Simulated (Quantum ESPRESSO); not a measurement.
Worked example: self-consistent single point of TiGe₂ (C2, 6 atoms in the cell) in Quantum ESPRESSO.

Computed with LDA (PZ), PSlibrary PAW (LDA) pseudopotentials (plane waves; Quantum ESPRESSO 7.5).

```
CELL_PARAMETERS angstrom
      0.00000     4.32191     4.39274
      2.51979     0.00000     4.39274
      2.51979     4.32191     0.00000
ATOMIC_POSITIONS crystal
  Ti 0.75569 0.75569 0.74431
  Ti 0.50000 0.50000 0.50000
  Ge 0.08263 0.41737 0.08263
  Ge 0.41737 0.08263 0.41737
  Ge 0.16737 0.83263 0.16737
  Ge 0.83263 0.16737 0.83263
```

Reference input (self-consistent single point, DFT, LDA (PZ), plane waves, PSlibrary PAW (LDA) pseudopotentials): ecutwfc = 60 Ry; ecutrho = 660 Ry; occupations = smearing; smearing = gauss; degauss = 0.0073499 Ry; potentials = {Ti: Ti.pz-spn-kjpaw_psl.1.0.0.UPF, Ge: Ge.pz-n-kjpaw_psl.1.0.0.UPF}; K_POINTS = automatic 4 4 4 0 0 0; conv_thr = 1e-11 Ry. This run's input differs from it in these lines:

```diff
@@ -14,5 +14,3 @@
    ecutrho = 660
-   occupations = 'smearing'
-   smearing = 'gauss'
-   degauss = 0.0073499
+   occupations = 'tetrahedra_opt'
 /
@@ -32,3 +30,3 @@
 K_POINTS {automatic}
-4 4 4  0 0 0
+7 7 7  0 0 0
 CELL_PARAMETERS {angstrom}
```

Output, abridged:

```
     Self-consistent Calculation

     iteration #  1     ecut=    60.00 Ry     beta= 0.70

     Threshold (ethr) on eigenvalues was too large:
     Diagonalizing with lowered threshold

     total energy              =    -992.86883290 Ry
     estimated scf accuracy    <       0.08465490 Ry

     iteration #  2     ecut=    60.00 Ry     beta= 0.70

     total energy              =    -992.85912449 Ry
     estimated scf accuracy    <       0.11955809 Ry

     iteration #  3     ecut=    60.00 Ry     beta= 0.70

     total energy              =    -992.88537529 Ry
     estimated scf accuracy    <       0.04343338 Ry

   [... 12 blocks of this kind left out ...]

     iteration # 16     ecut=    60.00 Ry     beta= 0.70

     total energy              =    -992.89278432 Ry
     estimated scf accuracy    <          2.3E-10 Ry

     iteration # 17     ecut=    60.00 Ry     beta= 0.70
     End of self-consistent calculation

     Number of k-points >= 100: set verbosity='high' to print the bands.

     the Fermi energy is    10.8849 ev

!    total energy              =    -992.89278432 Ry
     estimated scf accuracy    <          6.3E-12 Ry

     convergence has been achieved in  17 iterations

     Forces acting on atoms (cartesian axes, Ry/au):

     atom    1 type  1   force =     0.00000000    0.00000000   -0.01964691
     atom    2 type  1   force =     0.00000000    0.00000000    0.00201536
     atom    3 type  2   force =    -0.00039390   -0.00451534    0.00077985
     atom    4 type  2   force =     0.00039390    0.00451534    0.00077985
     atom    5 type  2   force =    -0.00464167    0.00423487    0.00803592
     atom    6 type  2   force =     0.00464167   -0.00423487    0.00803592

     Total force =     0.025308     Total SCF correction =     0.000000

          total   stress  (Ry/bohr**3)                   (kbar)     P=      -60.50
  -0.00038843   0.00002868   0.00000000          -57.14        4.22        0.00
   0.00002868  -0.00041457   0.00000000            4.22      -60.98        0.00
  -0.00000000   0.00000000  -0.00043075           -0.00        0.00      -63.37

   JOB DONE.
```

The run converged in 17 iterations. Against the reference run the free energy goes up by 20.8 meV/atom, the pressure goes from -6.22 to -6.05 GPa and the largest force moves little (0.513 to 0.505 eV/Å). The full log also holds: “c_bands:  2 eigenvalues not converged”.

The starting cell comes from a database of computed structures (which also holds hypothetical and non-ambient phases and stackings), without a prior relaxation at this level. Its lattice was rescaled by up to half a per cent. One atom was moved a little off its site on purpose. Spin polarisation is off. With a pressure of about -6 GPa the cell is away from its equilibrium volume at this level.

Cost on one core of a shared machine: roughly 6 min.
